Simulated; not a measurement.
Start from PbS in the rock salt structure (space group Fm-3m, No. 225; a = 5.903 Å).

The other end (x = 1) is PbTe in the rock salt structure (space group Fm-3m, No. 225): 33.42 Å³/atom, gap 0.65 eV.

Computed with PBEsol (plane waves to 420 eV, PAW, no SOC).

Before the change:

| Item | Result |
|---|---|
| Volume per atom | 25.71 Å³ |

The change: a fraction x = 0.5 of the S sites is given to Te, ordered in a cell of 8 atoms (starting symmetry I4_1/amd) and fully relaxed.

Starting cell:

```xyz
8
Lattice="0.0000 -6.1843 0.0000 0.0000 0.0000 -6.1843 6.1843 3.0922 3.0922" Properties=species:S:1:pos:R:3 pbc="T T T"
Te     0.0000     0.0000     0.0000
S      0.0000    -3.0922    -3.0922
S      3.0922    -3.0922     0.0000
Te     3.0922     0.0000    -3.0922
Pb     3.0922    -3.0922    -3.0922
Pb     3.0922     0.0000     0.0000
Pb     0.0000    -3.0922     0.0000
Pb     6.1843    -3.0922     0.0000
```

Predict the new mixing energy.

The mixing energy comes out as +57 meV/atom.

Estimate the effect on the volume per atom.

The volume per atom grows by 4.06 Å³, from 25.71 Å³ to 29.77 Å³.

Estimate the effect on the mean first-shell distances.

The mean first-shell distances is S–Pb 3.041 Å (end compound 2.951 Å), Te–Pb 3.164 Å (end compound 3.221 Å).

Each cell is one ordered arrangement of few atoms, which overstates ordering effects compared with a random alloy. With Pb and Te present, leaving out spin-orbit coupling can change the band edges. No phonon test of stability was made.

The program is a quantum-chemistry and plane-wave code.
